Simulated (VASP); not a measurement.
# ZnF2: band gap against strain

ZnF2 (rutile, P4_2/mnm, 11.660 Å³/atom and stress up to 0.24 GPa in the relaxed cell, c along z) under a strain ε along c (axis z), the other axes held. PBEsol in VASP (plane waves, PAW), 600 eV, 8×8×10 Γ-centred mesh, Gaussian smearing 0.05 eV; ions are relaxed, or left where forces stay under 0.02 eV/Å, within the symmetry of each cell. Gaps are the smallest on the run's k-mesh, which can miss an edge that lies off it, without spin-orbit coupling; in all rows the valence edge lies at Γ and the conduction edge at Γ.

Here s stands for strain and Eg for gap.

| strain (%) | gap (eV) |
|---|---|
| 0.00 | 3.347 |
| 1.50 | 3.315 |
| 2.00 | 3.302 |
| 2.50 | 3.288 |
| 3.00 | ? |

Task: Fit Eg against s with a straight line, and predict the withheld value at s = 3.00.

Result: Means: s 1.5000, Eg 3.3130. About the means, the sum of products is -0.081500 and the sum of squares of s is 3.5000; the slope is their ratio. Least squares gives Eg = 3.3479 - 0.02329·s. Residuals (row less fit): -0.0009, 0.0020, 0.0007, -0.0017; standard error 0.0020 (degrees of freedom: 2). Over these rows the gap moves by -2.3 ± 0.1 eV per unit strain. At the withheld row, Eg = 3.3479 - 0.02329 × 3.0 = 3.2780 eV. The calculation gives 3.273 eV, 0.0050 eV below the prediction (6.8 % of the range of Eg in the table). The row lies outside the fitted rows, so this is an extrapolation. From the scatter of the fitted rows alone, a prediction at this place has a standard error of 0.0028 eV, so the miss is 1.8 times that.

Rows are the converged runs of the series near zero and its far end, less any whose ions stayed unrelaxed beside relaxed ones; series whose fitted rows scatter by over a few per cent of the range, as at a crossing or softening among them, aren't shown in this form. Most that stay on the fit to the last digits aren't either.
